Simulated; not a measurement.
Structures of equal composition on the (111) surface of fcc Ag: a layer of Ni in place of the second plane; a layer of Ni in place of the third plane. The slabs share one bottom face, and each structure is named by its start. These are constructed structures in small cells; real faces may alloy, dewet or reconstruct in larger ones, and not all known structures of the face are among them. Slabs of about 12 Å, Fermi-Dirac smearing of 0.1 eV. Bottom of the slabs: a bare face, its two planes held. Relaxed from the named starts with such symmetry as they have, on meshes of like density; energies extrapolated to zero smearing; spin only where a row says so; no spin-orbit coupling, no U. Brackets mark spin-polarised runs, whose order is one that fits the cell.

Calculation: PBE (plane waves to 420 eV, PAW).

### Question
Order them by energy per 1x1 cell (lowest first) at the level PBE.

### Answer
a layer of Ni in place of the third plane (0.000 eV [spin, 0.2 μB a cell]), a layer of Ni in place of the second plane (0.031 eV [spin, 0.3 μB a cell])
